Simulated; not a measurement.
## Response to strain in KMgF3

Take KMgF3 in the cubic perovskite structure (space group Pm-3m, No. 221; a = 4.0541 Å) as the base. Axes: x, y, z lie along the cube axes.

Strains are applied to the cell and any free atomic positions relax.

Level of theory: DFT with PBE, PAW potentials and a 420 eV plane-wave cutoff, scalar-relativistic without spin-orbit coupling.

Notes on the quantities. energy relative to the base: free energy F.

| variant | energy relative to the base | band gap | volume per atom |
|---|---|---|---|
| base | 0 meV/atom | 6.96 eV | 13.33 Å³ |
| uniaxial strain ε_zz = −3.00 % | +5.1 meV/atom | 7.17 eV | 12.93 Å³ |
| uniaxial strain ε_zz = −2.40 % | +3.2 meV/atom | 7.13 eV | 13.01 Å³ |
| uniaxial strain ε_zz = −1.20 % | (withheld) | (withheld) | 13.17 Å³ |
| uniaxial strain ε_zz = −0.60 % | +0.2 meV/atom | 7.00 eV | 13.25 Å³ |

Question: Fill in the withheld entries from the trend.

Answer: 
- uniaxial strain ε_zz = −1.20 %, energy relative to the base: +0.8 meV/atom
- uniaxial strain ε_zz = −1.20 %, band gap: 7.04 eV

Gaps are read on the SCF mesh and a high-symmetry path. Stability against distortions was not tested.
